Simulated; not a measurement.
**A computed series for AlHO2: pressure series**

The reference is AlHO₂ (space group Cmc2_1, No. 36; a = 2.869 Å, b = 11.883 Å, c = 3.715 Å; layered, stacked along b, the Cartesian y axis).

Cell and atoms are relaxed at each pressure.

Levels (PAW): PBEsol (420 eV, spin-orbit coupling left out); HSE06 (420 eV, no spin-orbit coupling).

Band gaps by level, all at the geometries relaxed with PBEsol:

```
case               PBEsol    HSE06
----------------  -------  -------
base              5.40 eV  7.32 eV
pressure −2 GPa   5.25 eV  7.15 eV
pressure 0.3 GPa  5.43 eV  7.34 eV
pressure 0.7 GPa  5.45 eV  7.38 eV
pressure 3 GPa    5.61 eV  7.55 eV
pressure 5 GPa    5.75 eV  7.69 eV
pressure 10 GPa   6.05 eV  8.03 eV
```

Single points use the geometry relaxed with PBEsol. HSE06 was sampled on its mesh, a few special points and the semilocal edge points, so its gap is an upper bound. Load acts through the strain it causes; cell and atoms are relaxed under it. No phonon test of stability was made. Competing high-pressure phases were not computed. No dispersion term is included in the PBEsol runs.
